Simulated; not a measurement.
Worked sum: formation energy of Mg2CuH3 (R3m) from the elements

This concerns the formation energy of Mg2CuH3 (R3m) from the elements. Reaction: 2 Mg (hcp) + Cu (fcc) + 3/2 H2 (gas) → Mg2CuH3 (R3m). A negative value means that the right-hand side lies lower. The value is per atom of the solid.

Mg2CuH3 (R3m), 6 atoms in the cell; this is a structure built by hand that this text hasn't matched to a measured one; spin state with PBE: run without spin. Conventional cell: a = b = 4.506 Å, c = 11.405 Å, α = β = 90.00°, γ = 120.00°.

Setting: static, neutral cells (PAW) whose structures rest at the PBE level. The program runs with its default PAW set. Other levels take these structures, unless marked own geometry. A dispersion term (D3(BJ), or D4 for r2SCAN) was computed beside these levels and is taken off wherever the name lacks it.

Total energies of the cells in eV, at zero smearing width. They compare only within one column; the weights balance every element.

```
cell           atoms  weight           PBE  r2SCAN (own geometry)
-------------  -----  ------  ------------  ---------------------
Mg2CuH3 (R3m)      6      +1  -10520.43182           -10532.14243
Mg (hcp)           2      −1   -3847.60604            -3852.81306
Cu (fcc)           1      −1   -6625.17461            -6631.23829
H2 (gas)           2    −3/2     -31.74439              -31.89131
```

PBE: (-10520.43182) − (-3847.60604) − (-6625.17461) − 3/2 × (-31.74439) = -0.035 eV; dividing by 6 atoms gives -0.01 eV/atom.

r2SCAN (own geometry): (-10532.14243) − (-3852.81306) − (-6631.23829) − 3/2 × (-31.89131) = -0.254 eV; dividing by 6 atoms gives -0.04 eV/atom.

What follows from the PBE value: A formula unit of Mg2CuH3 has 6 atoms, so it forms with -0.0058 × 6 = -0.035 eV, or -3.4 kJ/mol at 96.485 kJ/mol per eV.
